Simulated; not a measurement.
An input (DFT with r2SCAN, PAW potentials and a 500 eV plane-wave cutoff, no SOC, earlier PAW set):

Input:
```yaml
crystal:
  lattice:
    - [5.7473710902, 0, 0]
    - [-2.8736855451, 4.9773693691, 0]
    - [0, 0, 4.6318970453]
  atoms:
    - { symbol: Ti, position: [0.829818643, 0.659637286, 0.25] }
    - { symbol: Ti, position: [0.170181357, 0.829818643, 0.75] }
    - { symbol: Ti, position: [0.340362714, 0.170181357, 0.25] }
    - { symbol: Ti, position: [0.170181357, 0.340362714, 0.75] }
    - { symbol: Ti, position: [0.829818643, 0.170181357, 0.25] }
    - { symbol: Ti, position: [0.659637286, 0.829818643, 0.75] }
    - { symbol: Al, position: [0.3333333333, 0.6666666667, 0.25] }
    - { symbol: Al, position: [0.6666666667, 0.3333333333, 0.75] }
basis: { ecutwfc: 500, ecutrho_ratio: 4, xc_grid: 4, fft_grid_basis: typed }
kpoints: { mp_grid: { grid: [10, 10, 10] } }
hamiltonian:
  xc: r2scan
  dispersion: none
  pseudopotentials: { paw: { folder: ./paw }, kind: paw }
scf: { occupations: { method: fermi_dirac, width: 0.05 } }
relax: { f_tol: 0.005, max_steps: 50, cell: { stress_tol: 0.01, sigma_target: [0, 0, 8, 0, 0, 0] } }
output: { forces: true, stress: true }
checkpoint: { write: state.ck, write_every: 1000 }
```

### Question
Which symmetry and how many k-points will the program report, and about how many plane waves at Γ?

### Answer
Space group P63/mmc (ITA 194) with 24 operations, k-points 84 of 1000, and 3389 plane waves at Γ.

### Question
And the relaxed lattice parameters a and c?

### Answer
a = 5.806 Å and c = 4.457 Å: the cell shortens along the load and widens across it.

Load acts through the strain it causes; cell and atoms are relaxed under it. sigma_target is in GPa, compression positive, in the order xx, yy, zz, yz, xz, xy. Beyond what the load breaks, stability against distortions was not tested. All final runs are without spin polarisation. The cell was made from Ti₃Al (space group P6_3/mmc, No. 194) by this change: uniaxial stress, 8 GPa compression along z.
